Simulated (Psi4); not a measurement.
Psi4 1.11, BP86/def2-svp: Zr(OMe)2(NH2)(Me) (C[O][Zr]([CH3])([NH2])[O]C), 18 atoms. The geometry is a generated start, not checked to be a minimum at this level.

| Item | Value |
|---|---|
| task | energy |
| method | bp86 |
| basis | def2-svp |
| memory | 3 GB |
| maxiter | 100 |
| keys of the molecule block | symmetry c1 |
| scf_type | df (default) |
| e_convergence | 1e-06 (default) |
| d_convergence | 1e-06 (default) |
| dft_radial_points | 75 (default) |
| dft_spherical_points | 302 (default) |
| effective core potentials | those of the basis set, past Kr |
| basis functions | 170 |
| grid points | 384176 |

```xyz
18

Zr     0.4739     0.0870     0.1562
O     -1.0882    -0.4306    -0.8052
C     -2.3486    -0.4126    -0.2043
H     -2.5591     0.5746     0.2532
H     -3.1193    -0.6068    -0.9652
H     -2.4301    -1.1972     0.5712
O      2.0088    -0.6441    -0.6999
C      1.9315    -0.4071    -2.0766
H      1.8689     0.6835    -2.2909
H      2.8343    -0.7977    -2.5702
H      1.0502    -0.9209    -2.5188
N      0.4442     2.1202     0.3391
H      0.0543     2.5402     1.1894
H      0.0783     2.6732    -0.4470
C      0.2357    -0.7031     2.2355
H      0.0804    -1.7981     2.2222
H     -0.6346    -0.2541     2.7449
H      1.1194    -0.5066     2.8666
```

Charge 0 and multiplicity 1 are set for this test and not shown to be the ground state.

With the defaults (diis = true, scf_initial_accelerator = adiis, damping_percentage = 0, guess = auto, which took SAD, diis_max_vecs = 10, level_shift = 0, level_shift_cutoff = 0.01, diis_start = 1) it converges in 12 SCF iterations. One run each on 2 threads, with these changes:
- scf_initial_accelerator = ediis
- damping_percentage = 20
- diis_start = 4
- guess = sadno
- level_shift = 0.1, level_shift_cutoff = 0.001
- guess = sapgau
- scf_initial_accelerator = none
- diis = false, scf_initial_accelerator = none, damping_percentage = 60
- diis_max_vecs = 20

### Question
Which of these changes keep the SCF from converging, or lead it to another solution?

### Answer
No convergence: diis = false, scf_initial_accelerator = none, damping_percentage = 60 (the run ends without SCF convergence in 100 iterations). The rest reach the solution of the defaults.

```json
[
 {"setting": "level_shift = 0.1, level_shift_cutoff = 0.001", "SCF iterations": "11", "end": "same solution"},
 {"setting": "the defaults", "SCF iterations": "12", "end": "same solution"},
 {"setting": "scf_initial_accelerator = ediis", "SCF iterations": "12", "end": "same solution"},
 {"setting": "diis_max_vecs = 20", "SCF iterations": "12", "end": "same solution"},
 {"setting": "scf_initial_accelerator = none", "SCF iterations": "12", "end": "same solution"},
 {"setting": "guess = sadno", "SCF iterations": "13", "end": "same solution"},
 {"setting": "guess = sapgau", "SCF iterations": "18", "end": "same solution"},
 {"setting": "diis_start = 4", "SCF iterations": "19", "end": "same solution"},
 {"setting": "damping_percentage = 20", "SCF iterations": "26", "end": "same solution"},
 {"setting": "diis = false, scf_initial_accelerator = none, damping_percentage = 60", "SCF iterations": "100", "end": "no convergence"}
]
```

1 further run of the study ended by our limits or in an error and is left out.
